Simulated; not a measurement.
We look at the energy of the reaction as written. Reaction: 3 cell B → cell A. The sign is products less reactants.

Cell A: a sheet of composition Zn3 laid out as a (0001) plane of Zn (hcp, P6₃/mmc), 3 atoms, hexagonal cell of 5.29 Å (24.2 Å²), symmetry P6/mmm, 0.0 Å thick under 16 Å of vacuum, in-plane vectors held at the crystal's; planes from bottom to top: Zn3, all atoms in one plane; Zn missing from the crystal's sites; a model cell; spin state with PBE: run without spin, k-point mesh 10×10×1.
```
Zn
1.0
    5.28860     0.00000     0.00000
   -2.64430     4.58006     0.00000
    0.00000     0.00000    16.00000
Zn
3
Direct
  0.50000   0.00000   0.50000
  0.00000   0.50000   0.50000
  0.50000   0.50000   0.50000
```

Cell B: a sheet of composition Zn laid out as a (0001) plane of Zn (hcp, P6₃/mmc), 1 atom, hexagonal cell of 2.64 Å (6.1 Å²), symmetry P6/mmm, 0.0 Å thick under 16 Å of vacuum, in-plane vectors held at the crystal's; planes from bottom to top: Zn; all atoms within 0.5 Å of the crystal's sites, so no reconstruction; a model cell; spin state with PBE: run without spin, k-point mesh 20×20×1.
```xyz
1
Lattice="2.6443 0.0000 0.0000 -1.3222 2.2900 0.0000 0.0000 0.0000 16.0000" Properties=species:S:1:pos:R:3 pbc="T T T"
Zn     0.0000     0.0000     8.0000
```

Plane-wave PAW calculations with the program, its default PAW set, cutoff 420 eV, 500 eV for r2SCAN. The structures are at rest with PBE, within the held lattices; other levels are single points on them. Neutral cells; Fermi-Dirac smearing of at most 0.10 eV in the solids, energies taken to zero width. The lattices are those relaxed with PBE or held as stated, so at other levels the solids can be strained, which adds to the spread. A dispersion term (D3(BJ), or D4 for r2SCAN) was computed beside these levels and is taken off wherever the name lacks it. Nuclei at rest; no vibrational terms. Cell A has symmetry P6/mmm and got no random move, so less symmetric positions, which may lie lower, weren't tried. Cell B has symmetry P6/mmm and got no random move, so less symmetric positions, which may lie lower, weren't tried.

**Question.** Give the value at the level r2SCAN.

**Answer.** 1.36 eV, for 3 cell B → cell A.

**Question.** What do the other levels give, and how wide is the spread?

**Answer.** 
| Level | value (eV) | less r2SCAN |
|---|---|---|
| PBE | 1.05 | -0.31 |

The levels span 0.31 eV, from PBE (1.05) to r2SCAN (1.36).
